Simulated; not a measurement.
## How far PBE and r2SCAN part for K, K → Ba

Consider K in the bcc (W type) structure (space group Im-3m, No. 229; a = 5.279 Å).

(Cell as relaxed with PBE.)

Levels (PAW, earlier PAW set): PBE (420 eV, no SOC); r2SCAN (500 eV, no SOC).

Each level relaxes its own structure.

```json
[
 {"base": "volume per atom", "PBE": "73.58 Å³", "r2SCAN": "76.32 Å³"},
 {"base": "lattice parameter a", "PBE": "5.279 Å", "r2SCAN": "5.344 Å"},
 {"base": "band gap", "PBE": "zero", "r2SCAN": "zero"}
]
```

Perturbation: every K is replaced by Ba, then cell and atoms are relaxed.

```csv
quantity,PBE,r2SCAN
lattice parameter a,5.021 Å,5.069 Å
band gap,zero,zero
```

PBE's lattice parameter a lies 0.048 Å below r2SCAN's (0.9 %); the two agree on the band gap. Neither level is exact; r2SCAN is the comparison here, not a measurement.

Whether these cells are dynamically stable was not tested.
